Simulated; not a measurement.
A self-consistent single point of TiAu (P1, 4 atoms in the cell) with the unnamed code.

Method of the run: PBEsol, PAW files made with PBE (plane waves; the unnamed code).

The change in words: atoms moved at random. Reference geometry:
```xyz
4
Lattice="4.5417 0.0000 0.0000 0.0000 2.9082 0.0000 0.0000 0.0000 4.8688" Properties=species:S:1:pos:R:3 pbc="T T T"
Ti     1.1354     0.0000     3.9934
Ti     3.4063     0.0000     0.8755
Au     1.1354     1.4541     1.5780
Au     3.4063     1.4541     3.2908
```
Moments meant for the start (each program seeds them in its own way; μB, in the order of the atoms Ti Ti Au Au): 1.0 1.0 0.0 0.0.

Reference input (self-consistent single point, DFT, PBEsol, plane waves, PAW files made with PBE): kpoints.mp_grid.grid = 5 7 4; hamiltonian.xc = pbesol; hamiltonian.pseudopotentials = {kind: paw} (the program's default PAW files); magnetization.spin_polarized = true; scf.occupations.method = fermi_dirac; scf.occupations.width = 0.05 eV. This run's input differs from it in these lines:

Unnamed-code input:
```diff
@@ -7,6 +7,6 @@
   atoms:
-    - { symbol: Ti, position: [0.250000, 0.000000, 0.820190], spin: 1.0 }
-    - { symbol: Ti, position: [0.750000, 0.000000, 0.179810], spin: 1.0 }
-    - { symbol: Au, position: [0.250000, 0.500000, 0.324110] }
-    - { symbol: Au, position: [0.750000, 0.500000, 0.675890] }
+    - { symbol: Ti, position: [0.260715, -0.007835, 0.810564], spin: 1.0 }
+    - { symbol: Ti, position: [0.731344, -0.012520, 0.175649], spin: 1.0 }
+    - { symbol: Au, position: [0.259119, 0.510503, 0.338092] }
+    - { symbol: Au, position: [0.748822, 0.509853, 0.675696] }
 kpoints:
```

Output, abridged:

```
SCF iter   1: F=—  HF=-30976.962101 eV  |F-HF|=—  |Δ(HF+E_count)|=         —  Δρ=1.61e-1 (↑1.35e-1 ↓1.61e-1)  dr2=1.05e2  dr2_m=5.78e-1  M=0.347 μB ∫|m|=0.535 μB  β_m=0.30  ethr=3.10e-3  ⟨swp⟩=4.2  Hψ=16819  notcnv=0
Mixer restart at iter 1: flushing history
all-band conjugate gradients solve this SCF's bands
preconditioner: auto → Kerker (q_TF=auto, 2.712 Å⁻¹)
spin=Collinear: Kerker preconditioning applied to the charge; magnetization (m = ρ↑ − ρ↓) channel mixes plain (no charge-response kernel on spin).
   [... lines left out ...]
SCF iter  13: F=—  HF=-30967.090584 eV  |F-HF|=—  |Δ(HF+E_count)|=   3.33e-9  Δρ=1.24e-6 (↑1.24e-6 ↓1.01e-6)  dr2=4.54e-9  dr2_m=4.92e-11  M=1.330 μB ∫|m|=1.355 μB  β_m=1.00  ethr=2.11e-11  ⟨swp⟩=2.0  Hψ=7725  notcnv=0  defer=146
SCF iter  14: F=-30967.090584 eV  HF=-30967.090584 eV  |F-HF|=6.30e-9  |Δ(HF+E_count)|=   2.95e-9  Δρ=9.83e-7 (↑9.83e-7 ↓9.22e-7)  dr2=6.77e-9  dr2_m=1.44e-11  M=1.330 μB ∫|m|=1.355 μB  ethr=7.33e-12  ⟨swp⟩=6.5  Hψ=18303  notcnv=0
SCF 1 converged in 14 iterations: F = -30967.090584 eV  dr2 = 6.77e-9
Magnetization: 1.3298 μB (31.6649 up, 30.3351 down)
Absolute magnetization: 1.3564 μB (∫|ρ↑−ρ↓|, with the PAW one-centre terms)
Spin contamination: 0.0202 ħ² per cell (⟨S²⟩ above its minimum at these occupations)
Per-site moments (μB) at R_I (Å): [(0.5158142033640635, 1.1109979662281562), (0.5093282651867099, 1.1029610590325643), (0.012117148062190032, 1.1029610590325643), (0.01913326074060977, 1.1155045248019932)]
Free energy (F): -30967.090584 eV
Internal energy: -30967.061270 eV  (E = F + TS)
E sigma→0 (E₀):  -30967.075927 eV
Entropy (-TS):   -0.029314 eV (-7.328 meV/atom)
Fermi energy:    18.537022 eV
--- Forces (eV/Å), atoms counted from 1 ---
  atom   1  Ti    -0.48339933     0.23653130     0.47783140
   [... lines left out ...]
  atom   4  Au     0.59357857    -0.23800067     0.19301786
--- Stress (GPa, compression-positive) ---
        4.138095       0.159137      -0.287212
        0.159137       3.241687       0.180710
       -0.287212       0.180710       4.087705
  P = ⅓ Tr σ = 3.8225 GPa (38.225 kbar)
  The stress holds the Pulay correction. Without it, at fixed plane waves, as pw.x and ABINIT print it: P = 3.7756 GPa
```

The run converged in 14 iterations. Against the reference run the free energy goes up by 31.6 meV/atom, the pressure goes from 2.16 to 3.82 GPa, the largest force goes from 0.177 to 1.318 eV/Å and the size of the net moment hardly changes (0.31 to 0.33 μB/atom).

The starting cell comes from a database of computed structures (which also holds hypothetical and non-ambient phases and stackings), without a prior relaxation at this level. Its lattice was rescaled by a random factor within 2.5 % of one. For this run, on top of that: atoms moved at random. The magnetic order is the one reached from the typed start; others were not searched systematically. With a pressure of about 4 GPa the cell is away from its equilibrium volume at this level. Forces in this geometry exceed 1 eV/Å. The unnamed code's pressure includes its estimate of the finite-basis (Pulay) stress.

Cost on one core of a shared machine: roughly 40 s.
